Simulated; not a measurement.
KZnF3, response to strain

The reference is KZnF3 in the cubic perovskite structure (space group Pm-3m, No. 221; a = 4.052 Å). Axes: x, y, z lie along the cube axes.

Strains are applied to the cell and any free atomic positions relax.

Calculations: PBEsol, no spin-orbit coupling.

Notes on the quantities. energy relative to the base: free energy F; pressure: mean of the normal stresses, compression positive.

| change | smallest direct gap | band gap | energy relative to the base | volume per atom | pressure |
|---|---|---|---|---|---|
| base | 5.52 eV | 3.71 eV | 0 meV/atom | 13.31 Å³ | 0.01 GPa |
| tensor shear ε_xy = +0.33 % | 5.51 eV | 3.71 eV | +0.1 meV/atom | 13.31 Å³ | 0.01 GPa |
| tensor shear ε_xy = +1.00 % | 5.48 eV | 3.71 eV | +0.6 meV/atom | 13.31 Å³ | 0.01 GPa |
| tensor shear ε_xy = +1.33 % | 5.47 eV | 3.71 eV | +1.0 meV/atom | 13.31 Å³ | 0.02 GPa |
| tensor shear ε_xy = +2.00 % | ? | 3.70 eV | ? | 13.30 Å³ | 0.04 GPa |
| tensor shear ε_xy = +0.67 % | 5.50 eV | 3.71 eV | +0.3 meV/atom | 13.31 Å³ | 0.01 GPa |

Q: What belongs in the blanks?

A: 
- tensor shear ε_xy = +2.00 %, smallest direct gap: 5.43 eV
- tensor shear ε_xy = +2.00 %, energy relative to the base: +2.3 meV/atom

Gaps are Kohn–Sham eigenvalue differences; semilocal functionals usually give less than the measured gap. Stability against distortions was not tested. Many cubic perovskites are stable only at high temperature; tilts and polar distortions were not tested.
